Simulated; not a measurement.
Starting structure for the (111) surface of fcc Au, one row in 4 of the top plane missing (bottom of the slab: a bare face, its two planes held).

```
CELL_PARAMETERS angstrom
      2.93959     0.00000     0.00000
     -5.87918    10.18305     0.00000
      0.00000     0.00000    28.50000
ATOMIC_POSITIONS crystal
  Au 0.33333 0.91667 0.28946
  Au 0.33333 0.16667 0.28946
  Au 0.33333 0.41667 0.28946
  Au 0.33333 0.66667 0.28946
  Au 0.66667 0.83333 0.37368
  Au 0.66667 0.08333 0.37368
  Au 0.66667 0.33333 0.37368
  Au 0.66667 0.58333 0.37368
  Au 0.00000 0.75000 0.45789
  Au 0.00000 0.00000 0.45789
  Au 0.00000 0.25000 0.45789
  Au 0.00000 0.50000 0.45789
  Au 0.33333 0.66667 0.54211
  Au 0.33333 0.91667 0.54211
  Au 0.33333 0.16667 0.54211
  Au 0.33333 0.41667 0.54211
  Au 0.66667 0.58333 0.62632
  Au 0.66667 0.83333 0.62632
  Au 0.66667 0.08333 0.62632
  Au 0.66667 0.33333 0.62632
  Au 0.00000 0.75000 0.71054
  Au 0.00000 0.00000 0.71054
  Au 0.00000 0.25000 0.71054
```

Calculation: PBE (plane waves to 420 eV, PAW).

Model: 23-atom slab, 12.0 Å thick at the start, 15x4x1 mesh, Fermi-Dirac 0.1 eV, dipole correction, 8 atoms held, the rest relaxed; no symmetry held; no spin, no spin-orbit, no U. Held atoms (counted from 1): 1, 2, 3, 4, 5, 6, 7, 8.

Task: Which atoms move most when this structure relaxes, how far, and what energy is gained?

Result: the energy falls by 0.17 eV. The missing row is a hypothetical model, not the stable surface: real Au(111) reconstructs by packing extra atoms into its top plane, in a cell much larger than this one. Moves over a fifth of the largest (Å, atoms counted from 1):

```
atom    Δx     Δy     Δz
----  ----  -----  -----
Au23  0.01  -0.19  -0.13
Au21  0.01   0.15  -0.14
Au20  0.01   0.10   0.12
Au17  0.01   0.00   0.12
Au19  0.01  -0.01  -0.12
Au18  0.01  -0.02  -0.11
Au22  0.01  -0.01   0.09
Au16  0.00   0.02   0.07
Au14  0.01   0.01  -0.06
Au15  0.01   0.05  -0.03
```

Path of the relaxation:

```
step  E − E_final (eV)  largest force component (eV/Å)
----  ----------------  ------------------------------
1                0.174                           0.369
2                0.021                           0.192
3                0.002                           0.054
4                0.000                           0.017
```
